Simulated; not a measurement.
A working input for the (100) slab of Si2Ni (cut from a parent of space group no. 225; 12 atoms in the cell) (DFT, PBE, plane waves, PAW files):

Input:
```yaml
crystal:
  lattice:
    - [3.84906800, 0.00000000, 0.00000000]
    - [-3.84906800, 3.84906800, 0.00000000]
    - [0.00000000, 0.00000000, 25.42600000]
  atoms:
    - { symbol: Ni, position: [0.00000000, 0.00000000, 0.47351900] }
    - { symbol: Ni, position: [1.00000000, 0.50000000, 0.36759600] }
    - { symbol: Ni, position: [0.00000000, 0.00000000, 0.68536100] }
    - { symbol: Ni, position: [1.00000000, 0.50000000, 0.57944200] }
    - { symbol: Si, position: [0.50000000, 0.50000000, 0.31463900] }
    - { symbol: Si, position: [0.50000000, 0.00000000, 0.31463900] }
    - { symbol: Si, position: [0.50000000, 0.00000000, 0.42055800] }
    - { symbol: Si, position: [0.50000000, 0.50000000, 0.42055800] }
    - { symbol: Si, position: [0.50000000, 0.50000000, 0.52648100] }
    - { symbol: Si, position: [0.50000000, 0.00000000, 0.52648100] }
    - { symbol: Si, position: [0.50000000, 0.00000000, 0.63240000] }
    - { symbol: Si, position: [0.50000000, 0.50000000, 0.63240000] }
kpoints:
  mp_grid:
    grid: [7, 7, 1]
hamiltonian:
  xc: pbe
  pseudopotentials:
    paw: { folder: ./paw }
    kind: paw
scf:
  occupations:
    method: cold
    width: 0.2
output:
  forces: true
  eigenvalues: true
  stress: true
```

The run converged in 14 iterations: free energy E − TS (on the zero of these files) -28446.4406 eV; Fermi level (on the code's own zero) 2.83 eV; pressure averaged over the cell with its vacuum -1.05 GPa; largest force (vector length) 1.728 eV/Å. Each of these slips is then made, one at a time:

(1)
fractional positions typed under position_ang

(2)
```diff
-scf:
+SCF:
```

Task: Predict the outcome of each change.

Result: 
(1) Fractional and Cartesian coordinates mixed up. The program stopped before any SCF iteration.
```
SCF: the overlap matrix is not positive definite, so this SCF or pass stopped before solving anything: energies and bands computed with it would not be physical. With PAW pseudopotential files every eigenvalue of that matrix must be above 0; at 25 of 25 k-points the lowest is not, and the worst, at k-point 7 (counted from zero), is -1.4e0 (as compu [...]
```

(2) A keyword that the program does not know. The program stopped before any SCF iteration.
```
Error: YAML parse error: error: line 27 column 1: unknown field `SCF`, expected one of crystal, accuracy, basis, kpoints, hamiltonian, magnetization, projection, total_charge, correlation, batch, efield, external_charges, scf, relax, neb, saddle, md, ramp, phonons, dielectric, real_time, elastic, magnetic_configurations, gw, evaluate, workflow, out [...]
```

The starting cell comes from a database of computed structures (which also holds hypothetical and non-ambient phases and stackings), without a prior relaxation at this level. The slab is cut from that crystal, and its faces are unrelaxed. Its lattice was rescaled in the plane by a random factor within 2.5 % of one. Spin polarisation is off. The two faces of this cut differ, and no dipole correction was used. In the base run, forces exceed 1 eV/Å.

Left out of this page: 2 runs of the series outside the window shown, repeating another row's setting, or not comparable; 1 run of the series stopped by limits of time or memory.
